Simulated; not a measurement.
## Lattice parameter a of HfO2 (model structure, started from the CdCl2 type, Fm-3m, No. 225, 3 atoms in the cell; like a known high-temperature phase) at several levels of theory

No measured value is used here.

| level (code) | value (Å) |
|---|---|
| PBE | 5.097 |
| PBEsol | 5.044 |
| PBE-D3(BJ) | 5.073 |

Density-functional levels without +SOC have no spin–orbit coupling. The program's density-functional and Hartree–Fock values are scalar-relativistic unless marked +SOC, with PAW data made under PBE.

A model structure was made by putting elements into a prototype or built by hand; it is no filed structure, need not be a known phase, and can be a saddle point held by its symmetry.

The program is a quantum-chemistry and plane-wave code.
